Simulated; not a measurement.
Start from ZnCu₂SnSe₄ (space group I-42m, No. 121; a = 5.764 Å, c = 11.521 Å).

(Cell as relaxed with PBE.)

Levels (PAW, earlier PAW set): PBE (420 eV, without spin-orbit coupling); r2SCAN (500 eV, no spin-orbit coupling).

Each level relaxes its own structure.

| quantity | PBE | r2SCAN |
|---|---|---|
| volume per atom | 23.93 Å³ | ___ |
| lattice parameter a | 10.893 bohr | ___ |
| lattice parameter c | 21.772 bohr | ___ |
| band gap | zero | ___ |

### Question
Predict the r2SCAN column.

### Answer

- volume per atom, r2SCAN: 23.10 Å³
- lattice parameter a, r2SCAN: 10.752 bohr
- lattice parameter c, r2SCAN: 21.573 bohr
- band gap, r2SCAN: zero

PBE's volume per atom lies 0.83 Å³ above r2SCAN's (3.6 %); PBE's lattice parameter a lies 0.141 bohr above r2SCAN's (1.3 %); PBE's lattice parameter c lies 0.199 bohr above r2SCAN's (0.9 %); the two agree on the band gap. Neither level is exact; r2SCAN is the comparison here, not a measurement.

Stability against distortions was not tested. All final runs are without spin polarisation. A zero or small gap of ZnCu2SnSe4 can be the functional's error rather than a property of the material.
